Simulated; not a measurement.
**GaN: response to strain**

Start from GaN in the zinc blende structure (space group F-43m, No. 216).

```xyz
2
Lattice="0.0000 2.2743 2.2743 2.2743 0.0000 2.2743 2.2743 2.2743 0.0000" Properties=species:S:1:pos:R:3 pbc="T T T"
Ga     0.0000     0.0000     0.0000
N      1.1371     1.1371     1.1371
```

Cartesian axes are those of the cell as printed.

Strains are applied to the cell and any free atomic positions relax.

The values are results of PBE (plane waves to 420 eV, PAW, no spin-orbit coupling), not measurements.

Notes on the quantities. energy relative to the base: free energy F; pressure: mean of the normal stresses, compression positive.

```
case                            energy relative to the base  band gap   pressure  shortest interatomic distance
------------------------------  ---------------------------  --------  ---------  -----------------------------
base                                             0 meV/atom   1.54 eV   0.00 GPa                        1.970 Å
uniaxial strain ε_zz = −3.00 %                            ?         ?          ?                              ?
uniaxial strain ε_zz = −2.50 %                +5.9 meV/atom   1.63 eV   4.57 GPa                        1.953 Å
uniaxial strain ε_zz = −2.00 %                +3.8 meV/atom   1.61 eV   3.61 GPa                        1.957 Å
uniaxial strain ε_zz = −1.50 %                +2.1 meV/atom   1.59 eV   2.68 GPa                        1.960 Å
uniaxial strain ε_zz = +0.50 %                +0.2 meV/atom   1.50 eV  -0.85 GPa                        1.973 Å
uniaxial strain ε_zz = +1.00 %                +0.9 meV/atom   1.46 eV  -1.68 GPa                        1.976 Å
uniaxial strain ε_zz = +2.00 %                +3.7 meV/atom   1.38 eV  -3.28 GPa                        1.983 Å
uniaxial strain ε_zz = +2.50 %                +5.7 meV/atom   1.34 eV  -4.05 GPa                        1.986 Å
uniaxial strain ε_zz = +3.00 %                +8.2 meV/atom   1.30 eV  -4.80 GPa                        1.989 Å
```

**Question.** Fill in the withheld entries from the trend.

**Answer.** 
- uniaxial strain ε_zz = −3.00 %, energy relative to the base: +8.5 meV/atom
- uniaxial strain ε_zz = −3.00 %, band gap: 1.64 eV
- uniaxial strain ε_zz = −3.00 %, pressure: 5.54 GPa
- uniaxial strain ε_zz = −3.00 %, shortest interatomic distance: 1.950 Å

Whether these cells are dynamically stable was not tested. This is not the structure that GaN has at room temperature and ambient pressure.

The program is a first-principles code.
